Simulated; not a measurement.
Response to strain in Ge

Base system: Ge in the diamond structure (space group Fd-3m, No. 227; a = 5.7617 Å).

Strains are applied to the cell and any free atomic positions relax.

Computed with PBE (PAW, no spin-orbit coupling).

Computed cases, in order: isotropic strain −3.00 %; isotropic strain −2.50 %; isotropic strain −2.00 %; isotropic strain −1.50 %; isotropic strain −1.00 %; isotropic strain −0.50 %; the unstrained base; isotropic strain +0.50 %; isotropic strain +1.00 %; isotropic strain +1.50 %; isotropic strain +2.00 %; isotropic strain +2.50 %; isotropic strain +3.00 %.

Task: Between which two neighbouring cases does the band gap open or close?

Result: Between isotropic strain −2.00 % (0.08 eV) and isotropic strain −1.50 % (zero). The whole series: isotropic strain −3.00 %: 0.30 eV; isotropic strain −2.50 %: 0.23 eV; isotropic strain −2.00 %: 0.08 eV; isotropic strain −1.50 %: zero; isotropic strain −1.00 %: zero; isotropic strain −0.50 %: zero; the unstrained base: zero; isotropic strain +0.50 %: zero; isotropic strain +1.00 %: zero; isotropic strain +1.50 %: zero; isotropic strain +2.00 %: zero; isotropic strain +2.50 %: zero; isotropic strain +3.00 %: zero.

Stability against distortions was not tested. The zero or small gap of Ge can change with the level of theory.
